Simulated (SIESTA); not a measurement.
# Short convergence ladders for MgO (rock salt with one atom displaced, which lowers the symmetry to I4mm; 2 atoms in the cell)

```
CELL_PARAMETERS angstrom
      0.00000     2.09869     2.09869
      2.09869     0.00000     2.09869
      2.09869     2.09869     0.00000
ATOMIC_POSITIONS crystal
  Mg 0.01191 0.01191 0.98809
  O  0.50000 0.50000 0.50000
```

Base method: GGA PBE, numerical atomic orbitals DZP, PseudoDojo PBE standard norm-conserving potentials (rewritten from UPF to PSML) (SIESTA).

Base settings: XC.functional = GGA; XC.authors = PBE; potentials = PseudoDojo PBE standard; PAO.BasisSize = DZP; PAO.EnergyShift = 0.005 Ry; MeshCutoff = 350 Ry; kgrid.MonkhorstPack = 4 4 4; OccupationFunction = FD; ElectronicTemperature = 232.09 K; MaxSCFIterations = 150.

**The cutoff of the real-space mesh**

The second cell is the first with its lattice scaled by 0.98.

The k-mesh stays at the base's, so the ladder's end is converged at best in this setting alone.

Only quantities that move along the ladder and can be compared are tabulated; the gap is left out on so coarse a mesh.

| MeshCutoff | free energy less the last step's (meV/atom) | energy of the compressed cell less the first (meV/atom) | pressure (GPa) | largest difference of a force vector from the last step's (eV/Å) |
|---|---|---|---|---|
| 245 Ry (271 Ry used) | -12.29 | 50.16 | 9.26 | 0.060 |
| 298 Ry (424 Ry used) | -2.72 | 49.06 | 8.87 | 0.020 |
| 525 Ry (610 Ry used) | -0.51 | 48.79 | 8.77 | 0.005 |
| 700 Ry (753 Ry used) | 0.00 | 48.74 | 8.69 | 0.000 |

Coarsest MeshCutoff that holds the energy of the compressed cell less the first within 0.5 meV/atom of the last step, with all finer ones: 298 Ry (424 Ry used); the step before is off by 1.4 meV/atom.

Coarsest MeshCutoff that holds the forces within 0.01 eV/Å: not settled: the last two steps still differ by 0.005 eV/Å, over half the tolerance, so the ladder does not show it.

Coarsest MeshCutoff that holds the pressure within 0.5 GPa of the last step, with all finer ones: 298 Ry (424 Ry used); the step before is off by 0.57 GPa.

The energy difference between the two cells stays within 1 meV/atom of the last step's from 298 Ry on, the total only from 525 Ry on: much of the error is common to both cells and cancels.

**The setting basis size**

Level: DFT, GGA PBE, numerical atomic orbitals (SZ to TZP, as tabulated), PseudoDojo PBE standard norm-conserving potentials (rewritten from UPF to PSML).

Moved along: PAO.BasisSize.

The second cell is the first with its lattice scaled by 0.98.

The mesh stays at the base's, so the ladder's end is converged at best in this setting alone.

The sets are ordered by size and need not be nested.

Only quantities that move along the ladder and can be compared are tabulated; the gap is left out on so coarse a mesh.

```csv
basis (functions),energy of the compressed cell less the first (meV/atom),pressure (GPa),largest difference of a force vector from the last step's (eV/Å)
SZ (9),58.98,11.08,0.074
DZ (14),25.64,1.34,0.015
SZP (17),104.40,24.11,0.009
DZP (22),49.06,8.87,0.002
TZP (27),51.09,9.21,0.000
```

Coarsest basis (functions) that holds the forces within 0.01 eV/Å of the last step, with all finer ones: SZP (17); the step before is off by 0.015 eV/Å.

Coarsest basis (functions) that holds the pressure within 1 GPa of the last step, with all finer ones: DZP (22); the step before is off by 15 GPa.

Coarsest basis (functions) that holds the energy of the compressed cell less the first within 1 meV/atom: not settled: the last two steps still differ by 2.0 meV/atom, over half the tolerance, so the ladder does not show it.

On the base run: the starting cell has typed, rounded lattice constants, without a prior relaxation at this level. Its lattice was rescaled by up to half a per cent. One atom was moved a little off its site on purpose. Values carry the incompleteness of an atom-centred basis. In the base run, with a pressure of about 9 GPa the cell is away from its equilibrium volume at this level.

Left out of this page: 1 run of the series failed or unconverged; 1 run of the series unsound by tests on forces, stress, charge or solver warnings.
